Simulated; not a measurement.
We look at the formation energy of ScAl3N4 (P3m1) from the elements. Reaction: Sc (hcp) + 3 Al (fcc) + 2 N2 (gas) → ScAl3N4 (P3m1). Negative: the products are lower in energy. The value is per atom of the solid.

ScAl3N4 (P3m1), 8 atoms in the cell; this is a structure built by hand that this text hasn't matched to a measured one, k-point mesh 12×12×4 on the run's own vectors.
```xyz
8
Lattice="3.2176 0.0000 0.0000 -1.6088 2.7865 0.0000 0.0000 0.0000 10.3348" Properties=species:S:1:pos:R:3 pbc="T T T"
Al     0.0000     0.0000     0.1214
Al     0.0000     1.8577     2.5854
N      0.0000     0.0000     2.0367
N      0.0000     1.8577     4.5028
Al     0.0000     0.0000     5.0522
Sc     0.0000     1.8577     7.7230
N      0.0000     0.0000     6.9513
N      0.0000     1.8577     9.8859
```

Sc (hcp, P6₃/mmc), 2 atoms in the cell, k-point mesh 24×24×12 on the run's own vectors. Conventional cell: a = 3.318 Å, b = 3.318 Å, c = 5.185 Å, α = 90.00°, β = 90.00°, γ = 120.00°.

Al (fcc, Fm-3m), 1 atom in the cell, k-point mesh 26×26×26 on the run's own vectors. Conventional cell: a = b = c = 4.042 Å, α = β = γ = 90.00°.

An isolated N2 molecule (singlet) in a box of 11 × 11 × 13 Å.

All numbers come from an electronic-structure code, plane waves with PAW, the program's default PAW set, cutoff 420 eV, 500 eV for r2SCAN. The structures are at rest with PBE; other levels are single points on them. HSE06 runs on coarser k-point meshes, mended by the PBE difference between the two meshes. Some cells are metallic or hold partly filled levels, where a hybrid on a coarse mesh is less sure. Neutral cells; Fermi-Dirac smearing of at most 0.10 eV in the solids, energies taken to zero width. The lattices are those relaxed with PBE, so at other levels the solids can be strained, which adds to the spread. A dispersion term (D3(BJ), or D4 for r2SCAN) was computed beside these levels and is taken off wherever the name lacks it. No zero-point or thermal terms. The structures are the rest points that the relaxations reached, not proven lowest.

Task: What is the computed value (r2SCAN)?

Result: -1.62 eV/atom, for Sc (hcp) + 3 Al (fcc) + 2 N2 (gas) → ScAl3N4 (P3m1).

Task: List the value at the remaining levels and say how far they part.

Result: 
```csv
Functional,value (eV/atom),less r2SCAN
HSE06,-1.50,0.12
```

The levels span 0.12 eV/atom, from r2SCAN (-1.62) to HSE06 (-1.50).
